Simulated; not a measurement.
**By hand: energy of one form of BaTiNOF over another**

Subject: the energy of one form of BaTiNOF over another. The value is E(A) − E(B), in meV per atom.

A: BaTiNOF (Pmma), 20 atoms in the cell; this is a structure built by hand that this text hasn't matched to a measured one; spin state with r2SCAN: run without spin.
```
CELL_PARAMETERS angstrom
      3.85704     0.00000     0.00000
      0.00001     8.45030     0.19319
      0.00000     0.19319     8.45012
ATOMIC_POSITIONS crystal
  Ba 0.49969 0.26179 0.26262
  Ti 0.99970 0.02853 0.02940
  N  0.99970 0.24974 0.00053
  N  0.99969 0.99975 0.25053
  O  0.49970 0.98985 0.99060
  Ba 0.49972 0.23765 0.73849
  Ti 0.99971 0.97087 0.47175
  F  0.99970 0.24987 0.50052
  F  0.99969 0.99975 0.75040
  O  0.49969 0.00967 0.51042
  Ba 0.49970 0.73766 0.23848
  Ti 0.99971 0.47087 0.97175
  F  0.99969 0.74985 0.00052
  F  0.99970 0.49976 0.25043
  O  0.49969 0.50966 0.01042
  Ba 0.49970 0.76178 0.76261
  Ti 0.99971 0.52853 0.52940
  N  0.99970 0.74974 0.50053
  N  0.99970 0.49974 0.75054
  O  0.49970 0.48986 0.49061
```

B: BaTiNOF (Pmmm), 5 atoms in the cell; this is a structure built by hand that this text hasn't matched to a measured one; spin state with r2SCAN: run without spin.
```yaml
crystal:
  lattice:
    - [3.98418, 0.00000, 0.00000]
    - [0.00000, 4.15639, 0.00000]
    - [0.00000, 0.00000, 4.05413]
  atoms:
    - { symbol: Ba, position: [0.50000, 0.50000, 0.50000] }
    - { symbol: Ti, position: [0.00000, 0.00000, 0.00000] }
    - { symbol: N, position: [0.50000, 0.00000, 0.00000] }
    - { symbol: F, position: [0.00000, 0.50000, 0.00000] }
    - { symbol: O, position: [0.00000, 0.00000, 0.50000] }
```

The program with PAW potentials; structures come from r2SCAN relaxations, nuclei static, no net charge. The program runs with its default PAW set. Other levels take these structures. The lattices are those relaxed with r2SCAN, so at other levels the solids can be strained, which adds to the spread. Larger cells are relaxed on a coarser mesh till forces fall under 0.03 eV/Å, which some starts already meet. A dispersion term (D3(BJ), or D4 for r2SCAN) was computed beside these levels and is taken off wherever the name lacks it. The PAW files were made for PBE and serve at the other functionals too. Space groups of crystals are read within 0.01 Å. Spin-orbit coupling is left out. No phonons were computed, so the higher form may be unstable once its symmetry is let go. The state moves with the level: B is metallic or partly filled with LDA but not with r2SCAN.

Total energies of the cells in eV, at zero smearing width. They compare only within one column; the weights balance every element.

```tsv
cell	atoms	weight	r2SCAN	LDA
A: BaTiNOF (Pmma)	20	+1	-40964.58080	-39845.26647
B: BaTiNOF (Pmmm)	5	−4	-10239.84787	-9960.11465
```

r2SCAN: (-40964.58080) − 4 × (-10239.84787) = -5.189 eV; dividing by 20 atoms gives -259 meV/atom.

LDA: (-39845.26647) − 4 × (-9960.11465) = -4.808 eV; dividing by 20 atoms gives -240 meV/atom.

What follows from the r2SCAN value: Against the thermal energy at 300 K, k_BT = 25.9 meV, the difference of 259.5 meV per atom is 10 k_BT. To turn the order at 1000 K, where k_BT = 86.2 meV, the higher one would need 3.0 k_B per atom more entropy.
